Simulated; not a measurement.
Lattice constant a of rock-salt alkali halides: r2SCAN against PBEsol

unnamed code (plane waves, PAW); cells keep the symmetry of their structure type. The program is a plane-wave DFT code; potentials: the later of its two PAW sets. Static lattice, each level relaxed to under 0.1 GPa.

Here x stands for PBEsol a and y for r2SCAN less PBEsol.

| solid | PBEsol a (Å) | r2SCAN less PBEsol (Å) |
|---|---|---|
| LiF | 4.008 | -0.018 |
| NaF | 4.629 | -0.034 |
| LiCl | 5.064 | 0.048 |
| KF | 5.307 | 0.011 |
| NaCl | 5.602 | ? |
| KCl | 6.243 | 0.050 |
| NaI | 6.403 | 0.058 |
| RbBr | 6.844 | 0.082 |
| KI | 7.007 | 0.085 |

Task: Using a straight line, estimate the missing y at x = 5.602 from the other rows, showing the fit.

Result: With u = x - 5.7, the rows have u = -1.6920, -1.0710, -0.6360, -0.3930, 0.5430, 0.7030, 1.1440, 1.3070. Means: u -0.011875, y 0.0353. About the means, the sum of products is 0.30819 and the sum of squares of u is 8.3738; the slope is their ratio. Least squares gives y = 0.0357 + 0.03680·u. Residuals (row less fit): 0.0086, -0.0303, 0.0357, -0.0102, -0.0057, -0.0036, 0.0042, 0.0012; standard error 0.0201 (degrees of freedom: 6). The slope is 0.0368 with a standard error of 0.0070. At the withheld row, u = -0.0980, so y = 0.0357 + 0.03680 × (-0.0980) = 0.0321 Å. The calculation gives 0.006 Å, 0.0261 Å below the prediction (21.9 % of the range of y in the table). The row lies between fitted rows. From the scatter of the fitted rows alone, a prediction at this place has a standard error of 0.0214 Å, so the miss is 1.2 times that.

The rows are a random draw from the solids of this series computed here; series whose standard error about the line passes 12 to 30 % of the range of y, or with no trend, aren't shown in this form.
